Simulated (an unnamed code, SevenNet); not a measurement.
For TeO₂ (P4₁2₁2, No. 92), the machine-learned potential SevenNet-l3i5 (trained on PBE and PBE+U data) gives:

- lattice parameter a: 4.973 Å
- lattice parameter c: 7.618 Å

Q: What does r²SCAN (unnamed code, PAW) give for the same quantities?

A: 
- lattice constant a: 4.845 Å (drops by 2.6 %)
- lattice parameter c: 7.708 Å (grows by 1.2 %)

Changes are worked out from the printed values.

Unless a cell is named, each level is at its own relaxed cell (SevenNet-l3i5 15.70, r²SCAN 15.08 Å³/atom).

The unnamed code's density-functional and Hartree–Fock values are scalar-relativistic unless marked +SOC, with PAW data made under PBE.
